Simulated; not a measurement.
# KTaO3: pressure series

Consider KTaO$_{3}$ in the cubic perovskite structure (space group Pm-3m, No. 221; a = 4.0232 Å).

Cell and atoms are relaxed at each pressure.

Levels (PAW, earlier PAW set): PBE (420 eV, no spin-orbit coupling); r2SCAN (500 eV, no spin-orbit coupling).

The base cell above is that of PBE; each level relaxes its own structures.

```csv
case,"shift of the gap caused by the change, PBE","shift of the gap caused by the change, r2SCAN"
pressure −2 GPa,-0.03 eV,?
pressure −1 GPa,-0.01 eV,-0.01 eV
pressure 1.8 GPa,+0.02 eV,?
pressure 4.2 GPa,+0.05 eV,+0.05 eV
pressure 9 GPa,+0.10 eV,?
pressure 18 GPa,+0.18 eV,+0.19 eV
pressure 30 GPa,+0.27 eV,+0.28 eV
pressure 45 GPa,+0.35 eV,+0.37 eV
pressure 60 GPa,+0.42 eV,?
```

**Question.** Some entries are withheld; estimate them.

**Answer.** 
- pressure −2 GPa, shift of the gap caused by the change, r2SCAN: -0.03 eV
- pressure 1.8 GPa, shift of the gap caused by the change, r2SCAN: +0.02 eV
- pressure 9 GPa, shift of the gap caused by the change, r2SCAN: +0.10 eV
- pressure 60 GPa, shift of the gap caused by the change, r2SCAN: +0.45 eV

The two levels differ by at most about 0.03 eV. They put the cases in the same order.

With Ta present, leaving out spin-orbit coupling can change the band edges. Load acts through the strain it causes; cell and atoms are relaxed under it. Stability against distortions was not tested. No other phases were tried under pressure.
